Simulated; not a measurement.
Surface: C(100) 2x1 dimer surface, 2 rows of 3 dimers, 6 layers, bottom layer H-capped and fixed; cell 10.1 x 7.5 Å; about 4 Å thick over the host's atoms, 24 atoms held. Computed with PBE-D3(BJ) (plane waves to 420 eV, PAW). Sampling: 1x2x1 k points. The slab states were run without spin polarisation. Slab thickness, cell and mesh are as stated and are not converged limits. Energies are static: no zero-point or thermal part. Each state was relaxed from one prepared geometry.

One BF3 a cell is brought to C(100)-2x1. Relaxed result near the molecule:

```csv
atom,x (Å),y (Å),z (Å)
C(1),2.575,0.631,6.273
C(3),3.059,1.887,5.584
C(15),2.571,3.143,6.267
C(17),3.059,4.401,5.584
C(42),6.220,0.640,6.245
C(44),5.723,1.906,5.575
C(56),6.094,3.145,6.412
C(57),7.641,3.144,6.179
C(58),5.724,4.382,5.574
C(70),6.221,5.648,6.244
B(a0),5.564,3.147,8.019
F(a1),4.833,4.338,8.213
F(a2),4.725,2.025,8.180
F(a3),6.701,3.081,8.830
```

Q: What is the adsorption energy against the free BF3 and the slab before, and how much of it is dispersion?

A: -0.32 eV (negative: bound); the D3 term gives -0.31 eV of it. Bonds to the surface: C(56)-B(a0) 1.69 Å.
